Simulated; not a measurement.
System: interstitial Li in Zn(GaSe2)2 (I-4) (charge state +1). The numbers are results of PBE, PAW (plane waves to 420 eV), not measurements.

56-site cell at the relaxed PBE lattice, the Γ point alone, smearing 0.01 eV, spin-restricted, no finite-size correction. Static, classical nuclei. The charge state is imposed; whether it is stable for some Fermi level was not computed. Sites that were not tried may lie lower.

Barriers: single points on a 2×2×2 k-point mesh shifted by half a step at the bands' geometries.

Relaxed starting cell (atoms counted from 1):

```xyz
57
Lattice="11.2577 0.0000 0.0000 0.0000 11.2577 0.0000 0.0000 0.0000 11.0672" Properties=species:S:1:pos:R:3 pbc="T T T"
Zn     2.8689     2.8591    -0.0451
Zn     2.8111     8.4466     0.0014
Zn     8.3724     2.7714    -0.0399
Zn     8.4278     8.4391     0.0013
Ga     2.8479    -0.0449     2.8103
Ga     2.8546     5.6710     2.7384
Ga     8.3873    -0.0422     2.7397
Ga     8.3960     5.6731     2.8128
Ga    -0.0477    -0.0366    -0.0257
Ga     0.0303     5.6650    -0.0275
Ga     5.6155    -0.0125    -0.0030
Ga     5.6273     5.6418    -0.0018
Se     4.2620     1.4857     4.0760
Se     4.2716     7.1287     4.0798
Se     9.8009     1.3823     4.1744
Se     9.8793     7.1325     4.0781
Se     4.3116     4.1864     1.4716
Se     4.3058     9.7935     1.4693
Se     9.8192     4.2623     1.3759
Se     9.9206     9.8014     1.4776
Se     1.4428     4.2487     4.1769
Se     1.3643     9.7542     4.0774
Se     6.9794     4.1413     4.0728
Se     6.9708     9.7575     4.0821
Se     1.4254     1.3663     1.3732
Se     1.3189     7.0846     1.4778
Se     6.9289     1.4413     1.4731
Se     6.9380     7.0912     1.4722
Zn     0.0355    -0.0608     5.5928
Zn    -0.0506     5.6900     5.5947
Zn     5.6238    -0.0056     5.5518
Zn     5.6180     5.6335     5.5494
Ga    -0.0093     2.8144     8.3089
Ga    -0.0088     8.4447     8.3114
Ga     5.6227     2.8156     8.3060
Ga     5.6214     8.4415     8.3091
Ga     2.8434     2.7775     5.5790
Ga     2.8165     8.4374     5.5506
Ga     8.3989     2.8523     5.5773
Ga     8.4248     8.4478     5.5516
Se     1.4438     4.3051     9.5958
Se     1.4331     9.9283     9.6079
Se     7.0627     4.3079     9.5984
Se     7.0681     9.9268     9.6081
Se     1.4809     1.3628     7.0220
Se     1.4837     7.0037     7.0215
Se     7.1073     1.3721     7.0109
Se     7.1066     6.9954     7.0091
Se     4.1820     1.3239     9.5955
Se     4.1737     6.9577     9.6096
Se     9.7951     1.3254     9.5991
Se     9.8065     6.9583     9.6079
Se     4.1371     4.2591     7.0116
Se     4.1371     9.8863     7.0094
Se     9.7587     4.2676     7.0216
Se     9.7565     9.8833     7.0204
Li    -0.0046     2.8152     2.7768
```
Cell charge +1.

End state 1 differs by these moves (Å; atoms that move under 0.08 Å are left out):

```csv
atom,element,Δx,Δy,Δz
1,Zn,-0.08,-0.05,0.07
3,Zn,0.08,0.04,0.07
5,Ga,-0.05,0.05,-0.04
6,Ga,0.05,0.06,-0.06
7,Ga,-0.05,-0.06,-0.06
8,Ga,0.04,-0.05,-0.04
9,Ga,0.05,0.04,0.05
10,Ga,-0.04,-0.04,0.05
15,Se,-0.07,-0.02,-0.07
19,Se,0.12,-0.10,0.13
21,Se,0.07,0.02,-0.08
25,Se,-0.12,0.10,0.13
29,Zn,-0.09,-0.07,-0.07
30,Zn,0.09,0.06,-0.08
37,Ga,0.10,0.07,-0.04
39,Ga,-0.10,-0.07,-0.04
45,Se,-0.05,0.06,-0.12
55,Se,0.05,-0.06,-0.12
57,Li,0.00,0.00,2.54
```

Predict the forward and backward barriers to end state 1 from PBE, PAW.

forward 0.88 eV, backward 0.16 eV; at the saddle point atom 57 has neighbours 2 Se at 2.34, Se at 3.00 Å. The saddle point's order was not checked.
